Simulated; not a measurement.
Band offset of GaP/ZnS (001) on ZnS by the potential line-up, from a (001) superlattice of 6 double layers of GaP and 6 of ZnS (both in the zinc blende type), in-plane lattice that of ZnS; at each interface one plane holds the two cations half and half, in a 1x2 pattern; the cell holds Zn12Ga12P12S12. Offsets are the edge of ZnS less that of GaP.

Values marked by level come from PBE (plane waves to 420 eV, PAW); r2SCAN (plane waves to 500 eV, PAW); HSE06 (plane waves to 420 eV, PAW). Geometries and values that name no level are of the first. No spin–orbit coupling; PBE gaps are too small against experiment. Its k-point mesh 6×3×1, Fermi–Dirac width 0.01 eV. HSE06 ran on meshes of its own (5×5×4); its edges and gaps are taken over the mesh and over extra points off it, mostly where PBE has its edges.

```tsv
quantity (eV)	GaP	ZnS
valence edge over the bulk's mean potential (HSE06)	3.085	1.463
conduction edge over the same (HSE06)	5.276	4.689
```

In the superlattice the mean electrostatic potential energy in ZnS lies +0.114 eV against that in GaP (PBE).

Question: Work out the offsets and the type of alignment.

Answer: Valence: 1.463 − (3.085) + (+0.114) = -1.508 eV. Conduction: 4.689 − (5.276) + (+0.114) = -0.473 eV. The junction is type II (staggered).
